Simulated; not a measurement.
Defect migration in 3C silicon carbide: interstitial Be, charge state +2. Level of theory: PBE, PAW (plane waves to 420 eV).

Cell of 64 host sites held at the relaxed PBE lattice; a 2×2×2 k-point mesh shifted by half a step; Fermi-Dirac width 0.01 eV, spin-restricted; finite-size errors left in. No zero-point or tunnelling terms. The charge state is imposed; whether it is stable for some Fermi level was not computed. Sites that were not tried may lie lower.

Barriers: single points on a 3×3×3 k-point mesh shifted by half a step at the bands' geometries.

The step: Be moves alone to another site. Atoms about the jump, Cartesian Å from the middle of the jump, before and after:

| atom | x0 | y0 | z0 | x1 | y1 | z1 |
|---|---|---|---|---|---|---|
| Be1 | 0.00 | -1.09 | -1.09 | 0.00 | 1.09 | 1.09 |
| C2 | 1.06 | -0.03 | -0.03 | 1.06 | 0.03 | 0.03 |
| Si3 | 0.00 | -1.09 | 1.20 | 0.00 | -1.20 | 1.09 |
| Si4 | 0.00 | 1.20 | -1.09 | 0.00 | 1.10 | -1.20 |
| C5 | -1.06 | -2.16 | -0.03 | -1.10 | -2.20 | -0.01 |
| C6 | -1.06 | -0.03 | -2.16 | -1.10 | -0.01 | -2.20 |
| Si7 | -2.30 | -1.09 | -1.09 | -2.20 | -1.10 | -1.10 |
| Si8 | -2.20 | 1.10 | 1.10 | -2.30 | 1.09 | 1.09 |
| C9 | -1.10 | 0.01 | 2.20 | -1.06 | 0.03 | 2.16 |
| C10 | -1.10 | 2.20 | 0.01 | -1.06 | 2.16 | 0.03 |
| C11 | -3.30 | 0.01 | 0.01 | -3.30 | -0.01 | -0.01 |
| Si12 | 2.30 | -1.09 | -1.09 | 2.19 | -1.10 | -1.10 |
| Si13 | 0.00 | -3.39 | -1.09 | 0.00 | -3.29 | -1.11 |
| Si14 | 0.00 | -1.09 | -3.39 | 0.00 | -1.11 | -3.29 |
| Si15 | 2.19 | 1.10 | 1.10 | 2.30 | 1.09 | 1.09 |

### Question
Predict the transition state.

### Answer

```csv
atom,x,y,z
Be1,-0.97,-0.08,-0.09
C2,1.04,0.01,0.00
Si3,0.12,-1.19,1.23
Si4,0.11,1.24,-1.20
C5,-1.08,-2.12,0.00
C6,-1.08,0.01,-2.13
Si7,-2.31,-1.18,-1.19
Si8,-2.24,1.16,1.16
C9,-1.07,0.00,2.16
C10,-1.07,2.16,-0.01
C11,-3.24,0.00,-0.01
Si12,2.19,-1.10,-1.10
Si13,0.02,-3.27,-1.10
Si14,0.02,-1.10,-3.28
Si15,2.19,1.11,1.11
```
It lies 2.45 eV above the start and 2.45 eV above the end. The program found a first-order saddle point.
